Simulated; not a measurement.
# One system, several functionals: InP (zinc blende), {110} plane, cut in the gap of 2.11 Å between InP and InP layers, slip along <001>

Plane waves (420 eV; r2SCAN 500 eV), PAW. Every level runs on PBE's geometry and lattice, references too; where a level's own lattice differs, its energies carry a bias. One fault in a tilted cell, atoms relaxed along the normal alone, height held. The relaxation kept the symmetry of its start, so a lower minimum of less symmetry isn't excluded. Γ-centred 5×6×2 mesh, Fermi-Dirac smearing of 0.05 eV. Scalar-relativistic, no spin-orbit coupling.

```
level   highest fault energy of the shifts 1/6, 1/3, 1/2 and 2/3 (J/m²)  pressure of the bulk reference at PBE's lattice (GPa)  cost of a single point against PBEsol's (rough)
------  ---------------------------------------------------------------  -----------------------------------------------------  -----------------------------------------------
LDA                                                                1.85                                                   -4.1                                                1
PBEsol                                                             1.90                                                   -2.5                                                1
PBE                                                                2.01                                                    0.0                                      like PBEsol
r2SCAN                                                             2.21                                                   -1.7                                                2
```
